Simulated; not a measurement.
A structure of CaF2-ML on CaF2-ML (CaF2-ML a predicted or substrate-bound sheet, here free) off equilibrium:

```
CELL_PARAMETERS angstrom
      3.59184     0.00000     0.00000
     -1.79592     3.11062     0.00000
      0.00000     0.00000    24.90000
ATOMIC_POSITIONS crystal
  F  0.66667 0.33333 0.36145
  Ca 0.00000 0.00000 0.39960
  F  0.33333 0.66667 0.43775
  F  0.33333 0.66667 0.56225
  Ca 0.66667 0.33333 0.60040
  F  0.00000 0.00000 0.63855
```

These are PBE (plane waves to 420 eV, PAW) values and carry that method's errors. Spin–orbit coupling is left out. Its k-point mesh 9×9×1, Fermi–Dirac width 0.01 eV. A dipole correction is on.

Task: What forces act on the atoms (eV/Å, in the order given)?

Result: 
| atom | Fx | Fy | Fz |
|---|---|---|---|
| F1 | 0.000 | 0.000 | -0.088 |
| Ca2 | 0.000 | 0.000 | -0.025 |
| F3 | 0.000 | 0.000 | 0.030 |
| F4 | 0.000 | 0.000 | -0.030 |
| Ca5 | 0.000 | 0.000 | 0.025 |
| F6 | 0.000 | 0.000 | 0.088 |
